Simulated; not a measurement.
Consider SiC in the zinc blende structure (space group F-43m, No. 216).

SiC is modelled in the cubic space group F-43m (No. 216), the zinc blende structure, Pearson symbol cF8. Lattice parameters: a = b = c = 4.3563 Å, α = β = γ = 90.00°. C on 4c is coordinated by 4 Si at 1.886 Å (tetrahedral). Si on 4a is surrounded by 4 C at 1.886 Å (tetrahedral). (Neighbours: up to the widest gap in distance over summed covalent radii, below 1.35, at either atom.)
(The calculation used a cell of 2 atoms; values per cell refer to that cell.)

Computed with r2SCAN, spin-orbit coupling left out.

Base values:

The smallest direct gap is 5.05 eV and the lattice parameter a is 4.356 Å.

Perturbation: cell and atoms relaxed at a pressure of 4.5 GPa.

Question: What is the mean deformation potential ΔEg/Δln V of the fundamental gap (indirect, Γ to X) over this compression?

Answer: The mean deformation potential ΔEg/Δln V of the indirect gap amounts to +0.7 eV: this gap narrows slightly under pressure.

Question: How does this affect the smallest direct gap?

Answer: The smallest direct gap goes up by 0.02 eV to 5.07 eV.

Question: How does this affect the lattice parameter a?

Answer: The lattice parameter a shrinks by 0.0277 Å (4.356 Å → 4.329 Å).

Load acts through the strain it causes; cell and atoms are relaxed under it. Stability against distortions was not tested.
